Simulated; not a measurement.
GaN: alloy series

The parent structure is GaN in the zinc blende structure (space group F-43m, No. 216; a = 4.549 Å).

The other end (x = 1) is AlN in the zinc blende structure (space group F-43m, No. 216): 10.67 Å³/atom, gap 3.31 eV; this end may not be an ambient phase.

Al replaces a fraction x of Ga; each row is one arrangement (x, atoms in the cell, starting space group or random), fully relaxed.

Calculations: DFT with PBE, PAW potentials and a 420 eV plane-wave cutoff, spin-orbit coupling left out.

Before the change:

The band gap comes out as 1.54 eV.

Problem. The aim is a band gap between 1.99 eV and 2.12 eV. Which of these changes reaches it?
A. x(Al) = 0.5, 8 atoms, R3m
B. x(Al) = 0.25, 8 atoms, Pmm2
C. x(Al) = 0.75, 8 atoms, I-42m

Solution. B, x(Al) = 0.25, 8 atoms, Pmm2. It gives 2.06 eV; x(Al) = 0.75, 8 atoms, I-42m gives 3.30 eV; x(Al) = 0.5, 8 atoms, R3m gives 2.38 eV. Changes not listed may reach it too

Each cell is one ordered arrangement of few atoms, which overstates ordering effects compared with a random alloy. Whether these cells are dynamically stable was not tested. This is not the structure that GaN has at room temperature and ambient pressure. This is not the structure that AlN has at room temperature and ambient pressure.
